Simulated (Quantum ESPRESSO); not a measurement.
**Quantum ESPRESSO run on H4NF (P6_3mc, 12 atoms in the cell): self-consistent single point**

Level of theory: PBEsol, GBRV 1.5 ultrasoft (PBESOL) pseudopotentials (plane waves; Quantum ESPRESSO 7.5).

Input as run:

```fortran
&control
    calculation = 'scf',
    prefix = 'scf',
    outdir = './tmp/',
    pseudo_dir = './',
    tprnfor = .true.,
    tstress = .true.,
/
&system
    ibrav = 0,
    nat = 12,
    ntyp = 3,
    ecutwfc = 40,
    ecutrho = 200,
    occupations = 'fixed',
    nbnd = 20,
/
&electrons
    conv_thr = 1.0d-10,
    mixing_beta = 0.5,
/
ATOMIC_SPECIES
H      1.0080  h_pbesol_v1.4.uspp.F.UPF
N     14.0070  n_pbesol_v1.2.uspp.F.UPF
F     18.9984  f_pbesol_v1.4.uspp.F.UPF
ATOMIC_POSITIONS crystal
H     0.5378750000    0.0757500000    0.9230700000
H     0.4621250000    0.5378750000    0.4230700000
H     0.9242500000    0.4621250000    0.9230700000
H     0.4621250000    0.9242500000    0.4230700000
H     0.5378750000    0.4621250000    0.9230700000
H     0.0757500000    0.5378750000    0.4230700000
H     0.3333333333    0.6666666667    0.2286300000
H     0.6666666667    0.3333333333    0.7286300000
N     0.3333333333    0.6666666667    0.3747100000
N     0.6666666667    0.3333333333    0.8747100000
F     0.3333333333    0.6666666667    0.9976400000
F     0.6666666667    0.3333333333    0.4976400000
K_POINTS automatic
7 7 4  0 0 0
CELL_PARAMETERS bohr
   8.3292889388     0.0000000000     0.0000000000
  -4.1646444694     7.2133758165     0.0000000000
   0.0000000000     0.0000000000    13.4856903377
```

The program printed (abridged):

```
     Message from routine setup:
     using ibrav=0 with symmetry is DISCOURAGED, use correct ibrav instead
     G-vector sticks info
     --------------------
     sticks:   dense  smooth     PW     G-vecs:    dense   smooth      PW
     Sum         955     757    223                38755    27583    4331

     bravais-lattice index     =            0
     lattice parameter (alat)  =       8.3293  a.u.
     unit-cell volume          =     810.2512 (a.u.)^3
     number of atoms/cell      =           12
     number of atomic types    =            3
     number of electrons       =        32.00
     number of Kohn-Sham states=           20
     kinetic-energy cutoff     =      40.0000  Ry
     charge density cutoff     =     200.0000  Ry
     scf convergence threshold =      1.0E-10
     mixing beta               =       0.5000
     number of iterations used =            8  plain     mixing
     Exchange-correlation= SLA  PW   PSX  PSC
                           (   1   4  10   8   0   0   0)

     crystal axes: (cart. coord. in units of alat)
               a(1) = (   1.000000   0.000000   0.000000 )
               a(2) = (  -0.500000   0.866025   0.000000 )
               a(3) = (   0.000000   0.000000   1.619069 )

     reciprocal axes: (cart. coord. in units 2 pi/alat)
               b(1) = (  1.000000  0.577350 -0.000000 )
               b(2) = (  0.000000  1.154701  0.000000 )
               b(3) = (  0.000000 -0.000000  0.617639 )

     ./h_pbesol_v1.4.uspp.F.UPF
     Pseudo is Ultrasoft, Zval =  1.0
     Using radial grid of  615 points,  2 beta functions with:
     Q(r) pseudized with  8 coefficients,  rinner =    0.700

     ./n_pbesol_v1.2.uspp.F.UPF
     Pseudo is Ultrasoft + core correction, Zval =  5.0
     Using radial grid of  729 points,  4 beta functions with:
     Q(r) pseudized with  8 coefficients,  rinner =    0.900   0.900   0.900

     ./f_pbesol_v1.4.uspp.F.UPF
     Pseudo is Ultrasoft, Zval =  7.0
     Using radial grid of  799 points,  4 beta functions with:
     Q(r) pseudized with  8 coefficients,  rinner =    0.950   0.950   0.950

     atomic species   valence    mass     pseudopotential
     H                 1.00     1.00800     H ( 1.00)
     N                 5.00    14.00700     N ( 1.00)
     F                 7.00    18.99840     F ( 1.00)

     12 Sym. Ops. (no inversion) found ( 6 have fractional translation)

   Cartesian axes

     site n.     atom                  positions (alat units)
         1        H      tau(   1) = (   0.5000000   0.0656014   1.4945137  )
         2        H      tau(   2) = (   0.1931875   0.4658134   0.6849794  )
         3        H      tau(   3) = (   0.6931875   0.4002120   1.4945137  )
         4        H      tau(   4) = (   0.0000000   0.8004240   0.6849794  )
         5        H      tau(   5) = (   0.3068125   0.4002120   1.4945137  )
         6        H      tau(   6) = (  -0.1931875   0.4658134   0.6849794  )
         7        H      tau(   7) = (  -0.0000000   0.5773503   0.3701677  )
         8        H      tau(   8) = (   0.5000000   0.2886751   1.1797020  )
         9        N      tau(   9) = (  -0.0000000   0.5773503   0.6066812  )
        10        N      tau(  10) = (   0.5000000   0.2886751   1.4162155  )
        11        F      tau(  11) = (  -0.0000000   0.5773503   1.6152476  )
        12        F      tau(  12) = (   0.5000000   0.2886751   0.8057133  )

     number of k points=    24
                       cart. coord. in units 2pi/alat
        k(    1) = (   0.0000000   0.0000000   0.0000000), wk =   0.0102041
        k(    2) = (   0.0000000   0.0000000   0.1544098), wk =   0.0204082
        k(    3) = (   0.0000000   0.0000000  -0.3088195), wk =   0.0102041
   [... 21 lines left out ...]

     Dense  grid:    38755 G-vectors     FFT dimensions: (  40,  40,  64)

     Smooth grid:    27583 G-vectors     FFT dimensions: (  36,  36,  60)

     Initial potential from superposition of free atoms

     starting charge      31.9999, renormalised to      32.0000

     Self-consistent Calculation

     iteration #  1     ecut=    40.00 Ry     beta= 0.50
     Davidson diagonalization with overlap
     ethr =  1.00E-02,  avg # of iterations =  5.2

     total energy              =    -146.67260140 Ry
     estimated scf accuracy    <       1.15550821 Ry

     iteration #  2     ecut=    40.00 Ry     beta= 0.50
     Davidson diagonalization with overlap
     ethr =  3.61E-03,  avg # of iterations =  2.0

     total energy              =    -146.93844792 Ry
     estimated scf accuracy    <       0.09906861 Ry

     iteration #  3     ecut=    40.00 Ry     beta= 0.50
     Davidson diagonalization with overlap
     ethr =  3.10E-04,  avg # of iterations =  5.1

     total energy              =    -146.94222288 Ry
     estimated scf accuracy    <       0.01849846 Ry

   [... 8 blocks of this kind left out ...]

     iteration # 12     ecut=    40.00 Ry     beta= 0.50
     Davidson diagonalization with overlap
     ethr =  8.29E-12,  avg # of iterations =  2.0

     total energy              =    -146.94406785 Ry
     estimated scf accuracy    <          1.2E-10 Ry

     iteration # 13     ecut=    40.00 Ry     beta= 0.50
     Davidson diagonalization with overlap
     ethr =  3.82E-13,  avg # of iterations =  2.0

     End of self-consistent calculation

          k = 0.0000 0.0000 0.0000 (  3453 PWs)   bands (ev):

   -22.5189 -22.4148 -18.4286 -18.2444  -8.2984  -8.2984  -8.1589  -8.1589
    -8.1400  -8.1377  -3.8068  -3.7485  -3.7485  -3.7298  -3.5456  -3.5456
     2.8796   5.5809   6.2539   9.3459

          k = 0.0000 0.0000 0.1544 (  3495 PWs)   bands (ev):

   -22.5041 -22.4305 -18.4016 -18.2713  -8.2786  -8.2786  -8.1800  -8.1800
    -8.1308  -8.1290  -3.8241  -3.7715  -3.7184  -3.7184  -3.5751  -3.5751
     3.1591   4.8233   7.0789   9.1163

   [... 22 blocks of this kind left out ...]

     highest occupied, lowest unoccupied level (ev):    -3.2868    2.8796

!    total energy              =    -146.94406785 Ry
     estimated scf accuracy    <          2.2E-12 Ry

     The total energy is the sum of the following terms:
     one-electron contribution =    -122.84141881 Ry
     hartree contribution      =      72.59437131 Ry
     xc contribution           =     -34.82235477 Ry
     ewald contribution        =     -61.87466558 Ry

     convergence has been achieved in  13 iterations

     Forces acting on atoms (cartesian axes, Ry/au):

     atom    1 type  1   force =     0.00000000   -0.02778478    0.00989409
     atom    2 type  1   force =     0.02406233   -0.01389239    0.00989409
     atom    3 type  1   force =     0.02406233    0.01389239    0.00989409
     atom    4 type  1   force =     0.00000000    0.02778478    0.00989409
     atom    5 type  1   force =    -0.02406233    0.01389239    0.00989409
     atom    6 type  1   force =    -0.02406233   -0.01389239    0.00989409
     atom    7 type  1   force =     0.00000000    0.00000000   -0.02915848
     atom    8 type  1   force =    -0.00000000    0.00000000   -0.02915848
     atom    9 type  2   force =     0.00000000    0.00000000   -0.00065003
     atom   10 type  2   force =     0.00000000    0.00000000   -0.00065003
     atom   11 type  3   force =    -0.00000000    0.00000000    0.00012624
     atom   12 type  3   force =     0.00000000    0.00000000    0.00012624

     Total force =     0.083190     Total SCF correction =     0.000001

          total   stress  (Ry/bohr**3)                   (kbar)     P=       22.94
   0.00015603   0.00000000   0.00000000           22.95        0.00        0.00
   0.00000000   0.00015603   0.00000000            0.00       22.95        0.00
   0.00000000   0.00000000   0.00015580            0.00        0.00       22.92

   JOB DONE.
```

The run converged in 13 iterations.

The starting cell comes from a database of computed structures (which also holds hypothetical and non-ambient phases and stackings), without a prior relaxation at this level.

Cost on one core of a shared machine: roughly 40 s.
